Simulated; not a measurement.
For CdSe (Fm-3m, No. 225, 2 atoms in the cell; start mp-1055; rock salt, the high-pressure phase, here relaxed at zero pressure; at ambient pressure CdSe is wurtzite or zinc blende), PBEsol (plane waves, PAW) gives:

```
Item                       Value
------------------  ------------
lattice constant a       5.628 Å
cohesive energy     2.58 eV/atom
```

Task: What does r²SCAN+rVV10 (PAW) give for the same quantities?

Result: 
- lattice constant a: 5.655 Å (rises by 0.5 %)
- cohesive energy: 2.68 eV/atom (grows by 0.10 eV/atom)

Changes are worked out from the printed values.

Unless a cell is named, each level is at its own relaxed cell (PBEsol 22.28, r²SCAN+rVV10 22.61 Å³/atom).

Caveats: the relaxation could not lower the start's symmetry, so the cell can be a saddle point above a distorted one (PBEsol, r²SCAN+rVV10). The program's density-functional and Hartree–Fock values are scalar-relativistic unless marked +SOC, with PAW data made under PBE.

A start named mp-… is a Materials Project structure, which need not be a measured phase.
